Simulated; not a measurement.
We look at the formation energy of C3N4 (Pn-3m) from the elements. Reaction: 3 C (graphite) + 2 N2 (gas) → C3N4 (Pn-3m). The sign is products less reactants. The value is per atom of the solid.

C3N4 (Pn-3m), 14 atoms in the cell; this is a hypothetical carbodiimide network built by hand, whose symmetry holds the C–N–C links straight, so that bending them may lower the energy, k-point mesh 6×6×6 on the run's own vectors.
```yaml
crystal:
  lattice:
    - [6.04018, 0.00000, 0.00000]
    - [0.00000, 6.04018, 0.00000]
    - [0.00000, 0.00000, 6.04018]
  atoms:
    - { symbol: C, position: [0.00000, 0.00000, 0.00000] }
    - { symbol: C, position: [0.50000, 0.50000, 0.50000] }
    - { symbol: C, position: [0.25000, 0.25000, 0.25000] }
    - { symbol: C, position: [0.75000, 0.75000, 0.25000] }
    - { symbol: C, position: [0.75000, 0.25000, 0.75000] }
    - { symbol: C, position: [0.25000, 0.75000, 0.75000] }
    - { symbol: N, position: [0.13532, 0.13532, 0.13532] }
    - { symbol: N, position: [0.86468, 0.86468, 0.13532] }
    - { symbol: N, position: [0.86468, 0.13532, 0.86468] }
    - { symbol: N, position: [0.13532, 0.86468, 0.86468] }
    - { symbol: N, position: [0.36468, 0.36468, 0.36468] }
    - { symbol: N, position: [0.63532, 0.63532, 0.36468] }
    - { symbol: N, position: [0.63532, 0.36468, 0.63532] }
    - { symbol: N, position: [0.36468, 0.63532, 0.63532] }
```

C (graphite, P6₃/mmc), 4 atoms in the cell, k-point mesh 18×18×6 on the run's own vectors. Conventional cell: a = 2.4650 Å, b = 2.4650 Å, c = 6.7419 Å, α = 90.00°, β = 90.00°, γ = 120.00°.

An isolated N2 molecule (singlet) in a box of 11 × 11 × 13 Å.

All numbers come from an electronic-structure code, plane waves with PAW, the program's default PAW set, cutoff 420 eV, 500 eV for r2SCAN. The structures are at rest with PBE+D3(BJ); other levels are single points on them. HSE06 runs on coarser k-point meshes, mended by the PBE difference between the two meshes. Some cells are metallic or hold partly filled levels, where a hybrid on a coarse mesh is less sure. Neutral cells; Fermi-Dirac smearing of at most 0.05 eV in the solids, energies taken to zero width. The lattices are those relaxed with PBE+D3(BJ), so at other levels the solids can be strained, which adds to the spread. A dispersion term (D3(BJ), or D4 for r2SCAN) was computed beside these levels and is taken off wherever the name lacks it. Static lattices, no vibrational contributions. Cells are local rest points, mostly with their start's symmetry.

**Question.** Predict the value from r2SCAN.

**Answer.** 0.73 eV/atom, for 3 C (graphite) + 2 N2 (gas) → C3N4 (Pn-3m).

**Question.** List the value at the remaining levels and say how far they part.

**Answer.** 
```json
[
 {"Method": "PBE", "value (eV/atom)": "0.69", "less r2SCAN": "-0.04"},
 {"Method": "r2SCAN+D4", "value (eV/atom)": "0.73", "less r2SCAN": "0.00"},
 {"Method": "HSE06", "value (eV/atom)": "0.73", "less r2SCAN": "0.00"}
]
```

The levels shown span 0.04 eV/atom, from PBE (0.69) to r2SCAN (0.73).
